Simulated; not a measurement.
```
CELL_PARAMETERS angstrom
      3.20577     0.00000     0.00000
     -1.60289     2.77628     0.00000
      0.00000     0.00000    28.05000
ATOMIC_POSITIONS crystal
  B  0.33333 0.66667 0.29381
  P  0.66667 0.33333 0.29384
  B  0.66667 0.33333 0.43147
  P  0.33333 0.66667 0.43146
  B  0.33333 0.66667 0.56827
  P  0.66667 0.33333 0.56828
  B  0.66667 0.33333 0.70645
  P  0.33333 0.66667 0.70642
```

Computed with PBE+D3(BJ) (plane waves to 420 eV, PAW). Scalar-relativistic, without spin–orbit coupling; PBE gaps are too small against experiment. Its k-point mesh 12×12×1, Fermi–Dirac width 0.01 eV. A dipole correction is on.

Task: Name the layers and their stacking, and give its gap.

Result: 4 layers of BP-ML, started at antiparallel, no shift (BP-ML is planar boron phosphide; facing B atop P and P atop B, held by symmetry; BP-ML a predicted or substrate-bound sheet, here free).
step of the vacuum level across the stack (top less bottom): 0.00 eV
PBE gap over the mesh and listed points off it: 0.80 eV, indirect (lowest direct gap 0.89 eV)
valence and conduction edges under the vacuum level of the lower face: 5.15 and 4.36 eV
